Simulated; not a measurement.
Consider V3Si in the A15 (Cr3Si type) structure (space group Pm-3n, No. 223; a = 4.701 Å). Axes: x, y, z lie along the cube axes.

Level of theory: PBE, PAW, 420 eV (without spin-orbit coupling).

Strains are applied to the cell and any free atomic positions relax; under biaxial strain the out-of-plane vector relaxes too.

One change was made to it. Results:

The energy rises by 12 meV/atom; the pressure goes from zero to -7.1 GPa.

Task: What was done to the base?
A) isotropic strain +1.34 %
B) biaxial strain +1.74 %, plane normal [001], relaxed out of plane
C) strain tensor (xx, yy, zz, yz, xz, xy) = (+0.18, +1.13, +0.05, +0.23, +0.77, −1.61) %
D) uniaxial strain ε_zz = −3.67 %

Result: A, isotropic strain +1.34 %. For comparison, the energy relative to the base in the other runs: uniaxial strain ε_zz = −3.67 % gives +16 meV/atom; strain tensor (xx, yy, zz, yz, xz, xy) = (+0.18, +1.13, +0.05, +0.23, +0.77, −1.61) % gives +5.0 meV/atom; biaxial strain +1.74 %, plane normal [001], relaxed out of plane gives +6.0 meV/atom.

Without a gap, meshes like the base's 10×10×10 leave anisotropic stresses uncertain by several tenths of a GPa, and small strain energies with them. No phonon test of stability was made. Starting moments died away, wholly or in part, for the base; another magnetic solution may exist. All final runs are without spin polarisation.
